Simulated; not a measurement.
The reference is InP (6 atoms a cell).

```
InP
1.0
    4.18026     0.00000     0.00000
   -2.09013     3.62021     0.00000
    0.00000     0.00000     9.39580
In P
3 3
Direct
  0.00000   0.49988   0.66667
  0.50012   0.50012   0.00000
  0.49988   0.00000   0.33333
  0.00000   0.49994   0.16667
  0.50006   0.50006   0.50000
  0.49994   0.00000   0.83333
```

Cartesian axes are those of the cell as printed.

Level of theory: PBE, scalar-relativistic without spin-orbit coupling.

For the base:

- Shortest interatomic distance: 4.935 bohr
- Pressure: 0.0 GPa
- Band gap: zero

Now apply this change: uniaxial strain ε_xx = −1.26 %, all other strain components held at zero, atoms relaxed at fixed cell.

Question: Predict the new energy relative to the base, shortest interatomic distance, pressure, largest internal atomic displacement and band gap.

Answer: The energy rises by 1.3 meV/atom; the shortest interatomic distance drops by 0.029 bohr, from 4.935 bohr to 4.906 bohr; the pressure goes from zero to 0.8 GPa; the largest internal atomic displacement amounts to 0.005 Å; the band gap stays zero.

Both runs used a 9×9×4 k-mesh and 0.05 eV Fermi–Dirac smearing; convergence with these was not tested for the strained cell. Each relaxation kept the symmetry of its starting cell; stability was not tested. The base is a generated model structure; InP need not exist in this form. Whether a small gap is open or closed can change with the level of theory.
